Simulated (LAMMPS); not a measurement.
Consider SiC (zinc blende), 1000 atoms, at 200 K and 0 GPa, heated as the crystal in molecular dynamics.

Method: classical MD, pair style tersoff, file SiC_1994.tersoff; code LAMMPS.

```json
{
  "state_found": "crystal; no diffusion seen in 30 ps",
  "density": "3.3397 ± 0.0001 g/cm³",
  "volume_per_atom": "9.9681 ± 0.0004 Å³",
  "enthalpy_per_atom": "-6.3843 ± 0.0001 eV",
  "first peak of g(r), C-Si": "1.86 Å, height 26.2",
  "coordination number of C by Si": "4.00 (counted to 2.54 Å)",
  "coordination number of Si by C": "4.00 (counted to 2.54 Å)",
  "most common C-Si-C angle": "in the 3° bin centred on 109.5° (mean of all 109°)",
  "mean_frequency_of_the_velocity_spectrum": "24.8 THz",
  "cost": "around 6 core-minutes (rough)"
}
```

Potential: file SiC_1994.tersoff of the LAMMPS distribution; its header cites Tersoff, Phys Rev B, 49, 16349 (1994).

Caution: nuclei are classical, which matters for such light atoms.

States go by the mean squared displacement: a species diffuses where it passes 1.5 Å², still rises and gives D over 1e-6 cm²/s; a crystal has left its structure where atoms lie 0.35 Å off their sites on average or a cubic box changes its shape by 3 %.

Uncertainties are statistical and leave out the potential's own error.

```tsv
angle (°)	probability per degree, C-Si-C
100.5	0.0000
103.5	0.0004
106.5	0.0516
109.5	0.2338
112.5	0.0473
115.5	0.0002
118.5	0.0000
```

| r (Å) | g(r), C-Si |
|---|---|
| 1.740 | 0.000 |
| 1.780 | 0.175 |
| 1.820 | 7.71 |
| 1.860 | 26.2 |
| 1.900 | 10.9 |
| 1.940 | 0.659 |
| 1.980 | 0.005 |
| 2.020 | 0.000 |
| 2.060 | 0.000 |
| 2.100 | 0.000 |
| 2.140 | 0.000 |
| 2.180 | 0.000 |
| 2.220 | 0.000 |
| 2.260 | 0.000 |
| 2.300 | 0.000 |
| 2.340 | 0.000 |
| 2.380 | 0.000 |
| 2.420 | 0.000 |
| 2.460 | 0.000 |
| 2.500 | 0.000 |
| 2.540 | 0.000 |
| 2.580 | 0.000 |
| 2.620 | 0.000 |
| 2.660 | 0.000 |
| 2.700 | 0.000 |
| 2.740 | 0.000 |
| 2.780 | 0.000 |
| 2.820 | 0.000 |
| 2.860 | 0.000 |
| 2.900 | 0.000 |
| 2.940 | 0.000 |
| 2.980 | 0.000 |
| 3.020 | 0.000 |
| 3.060 | 0.000 |
| 3.100 | 0.000 |
| 3.140 | 0.000 |
| 3.180 | 0.000 |
| 3.220 | 0.000 |
| 3.260 | 0.000 |
| 3.300 | 0.000 |
| 3.340 | 0.000 |
| 3.380 | 0.000 |
| 3.420 | 0.003 |
| 3.460 | 0.187 |
| 3.500 | 2.82 |
| 3.540 | 12.1 |
| 3.580 | 15.4 |
| 3.620 | 6.03 |
| 3.660 | 0.741 |
| 3.700 | 0.024 |
| 3.740 | 0.000 |
| 3.780 | 0.000 |
| 3.820 | 0.000 |
| 3.860 | 0.000 |
| 3.900 | 0.000 |
| 3.940 | 0.000 |
| 3.980 | 0.000 |
| 4.020 | 0.000 |
| 4.060 | 0.000 |
| 4.100 | 0.000 |
| 4.140 | 0.000 |
| 4.180 | 0.000 |
| 4.220 | 0.000 |
| 4.260 | 0.000 |
| 4.300 | 0.000 |
| 4.340 | 0.000 |
| 4.380 | 0.000 |
| 4.420 | 0.000 |
| 4.460 | 0.000 |
| 4.500 | 0.000 |
| 4.540 | 0.000 |
| 4.580 | 0.055 |
| 4.620 | 1.39 |
| 4.660 | 6.97 |
| 4.700 | 9.08 |
| 4.740 | 3.66 |
| 4.780 | 0.460 |
| 4.820 | 0.016 |
| 4.860 | 0.000 |
| 4.900 | 0.000 |
| 4.940 | 0.000 |
| 4.980 | 0.000 |
| 5.020 | 0.000 |
| 5.060 | 0.000 |
| 5.100 | 0.000 |
| 5.140 | 0.000 |
| 5.180 | 0.000 |
| 5.220 | 0.000 |
| 5.260 | 0.000 |
| 5.300 | 0.000 |
| 5.340 | 0.000 |
| 5.380 | 0.000 |
| 5.420 | 0.000 |
| 5.460 | 0.021 |
| 5.500 | 0.481 |
| 5.540 | 3.45 |
| 5.580 | 8.15 |
| 5.620 | 6.40 |
| 5.660 | 1.64 |
| 5.700 | 0.146 |
| 5.740 | 0.004 |
